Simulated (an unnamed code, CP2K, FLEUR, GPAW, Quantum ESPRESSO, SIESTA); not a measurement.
One structure in several programs: HfS3 (P2_1/m, 8 atoms in the cell)

Self-consistent single point.

```
CELL_PARAMETERS angstrom
      5.11399     0.00000     0.00000
      0.00000     3.58484     0.00000
     -1.20118     0.00000     9.05401
ATOMIC_POSITIONS crystal
  Hf 0.28558 0.75000 0.65136
  Hf 0.71442 0.25000 0.34864
  S  0.87573 0.75000 0.17818
  S  0.12427 0.25000 0.82182
  S  0.23770 0.25000 0.44810
  S  0.76230 0.75000 0.55190
  S  0.52716 0.25000 0.82195
  S  0.47284 0.75000 0.17805
```

All programs got the same cell, k-point mesh and kind of occupations (some realise fixed ones as a very narrow smearing) (in the unnamed code's words: kpoints.mp_grid.grid = 4 5 2; scf.occupations.method = fixed); potentials, basis and cutoffs are each program's usual ones.

```
code                                                                                                                                 model  pressure (GPa)  largest force (eV/Å)  gap on the mesh (eV)  k-points           cutoff
----------------  ------------------------------------------------------------------------------------------------------------------------  --------------  --------------------  --------------------  --------  ---------------
CP2K                                                  LDA (Pade form), GPW, DZVP-MOLOPT-SR-GTH basis, GTH-PADE potentials (GTH_POTENTIALS)           -6.40                 0.384                 0.995        22      grid 500 Ry
GPAW                                                                         LDA (Perdew-Wang 92), GPAW PAW datasets LDA (gpaw-data 1.0.1)           -2.85                 0.404                 0.914        18           550 eV
unnamed                                                                                        LDA (PW92), default PAW files made with PBE           -2.86                 0.373                 0.906        18          default
FLEUR                                                     LDA (Vosko-Wilk-Nusair), all-electron FLAPW (FLEUR), scalar-relativistic valence               –                     –                 0.908        18  Kmax 4.4 1/bohr
SIESTA            LDA PW92, numerical atomic orbitals TZP, PseudoDojo LDA standard norm-conserving potentials (rewritten from UPF to PSML)           -3.89                 0.851                 0.843        23      grid 400 Ry
Quantum ESPRESSO                                                    LDA (PW92), PseudoDojo standard norm-conserving (LDA) pseudopotentials           -3.51                 0.347                 0.926        18            60 Ry
```

Size of the force on each atom (eV/Å): Sizes of forces hide their directions.

```csv
code,Hf1,Hf2,S3,S4,S5,S6,S7,S8
CP2K,0.180,0.180,0.384,0.384,0.023,0.023,0.352,0.352
GPAW,0.046,0.046,0.404,0.404,0.061,0.061,0.394,0.394
unnamed code,0.036,0.036,0.373,0.373,0.057,0.057,0.361,0.361
SIESTA,0.120,0.120,0.851,0.851,0.046,0.046,0.845,0.845
Quantum ESPRESSO,0.026,0.026,0.347,0.347,0.011,0.011,0.331,0.331
```

A dash marks a value that a program does not give, or that is left out as unsure.

Gaps are read on the mesh.

The spread over the programs that give each value: pressure within 3.55 GPa; largest force within 0.504 eV/Å; gap on the mesh within 0.152 eV.

The starting cell comes from a database of computed structures (which also holds hypothetical and non-ambient phases and stackings), without a prior relaxation at this level. Its lattice was rescaled by a random factor within 2.5 % of one. On the unnamed code's run: Spin-orbit coupling is off.

Question: Why do the programs differ, and what cannot be compared?

Answer: Differences of this kind can come from the potentials, where these differ, and from what each basis and cutoff leave unconverged. The valence holds different numbers of electrons (CP2K 60, GPAW 60, the unnamed code 88, FLEUR 88, SIESTA 60, Quantum ESPRESSO 60). The zero of total energies and Fermi levels follows the potentials and each program's conventions, so they are not compared here. CP2K and SIESTA use small atom-centred bases, whose incompleteness enters pressures, forces and empty levels differently from a plane-wave cutoff. FLEUR treats all electrons, but the usual bases taken here (sphere radii, linearisation, local orbitals, empty states) were not tested for convergence, so the values are no reference for the others. The unnamed code's pressure is given at a fixed set of plane waves, as the other plane-wave codes print theirs. The programs reduce the same mesh by symmetry to different extents, which changes the work and not the result. In the pressure, CP2K (by 3.55) and SIESTA (by 1.03) lie more than 1 GPa from the median of the plane-wave programs. In the force vectors, CP2K (by 0.242), SIESTA (by 0.510) and Quantum ESPRESSO (by 0.084) lie more than 0.08 eV/Å from the median of the plane-wave programs.

Left out of this page: ABINIT (with a known weakness of the program).

Keys are those of the unnamed code.
